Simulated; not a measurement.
## BN, response to strain

Base system: BN in the h-BN type structure (space group P6_3/mmc, No. 194; layered, stacked along the Cartesian z axis).

```xyz
4
Lattice="2.5058 0.0000 0.0000 -1.2529 2.1701 0.0000 0.0000 0.0000 6.6162" Properties=species:S:1:pos:R:3 pbc="T T T"
B      0.0000     1.4467     1.6541
B      1.2529     0.7234     4.9622
N      0.0000     1.4467     4.9622
N      1.2529     0.7234     1.6541
```

Cartesian axes are those of the cell as printed.

Strains are applied to the cell and any free atomic positions relax; under biaxial strain the out-of-plane vector relaxes too.

Method: plane-wave PAW DFT at the PBE-D3(BJ) level (unnamed code 420 eV), no spin-orbit coupling, earlier PAW set.

Candidates:
(a) uniaxial strain ε_zz = −2.46 %
(b) uniaxial strain ε_xx = −0.92 %
(c) isotropic strain +3.98 %
(d) uniaxial strain ε_xx = +2.85 %
(e) biaxial strain −3.02 %, plane normal [001], relaxed out of plane

Before the change:

```
Item                  Result
-------------------  -------
Smallest direct gap  4.64 eV
```

Problem. Order them by smallest direct gap, highest first.

Solution. (e) biaxial strain −3.02 %, plane normal [001], relaxed out of plane (4.87 eV), (b) uniaxial strain ε_xx = −0.92 % (4.67 eV), (a) uniaxial strain ε_zz = −2.46 % (4.60 eV), (d) uniaxial strain ε_xx = +2.85 % (4.46 eV), (c) isotropic strain +3.98 % (4.34 eV)

Stability against distortions was not tested.
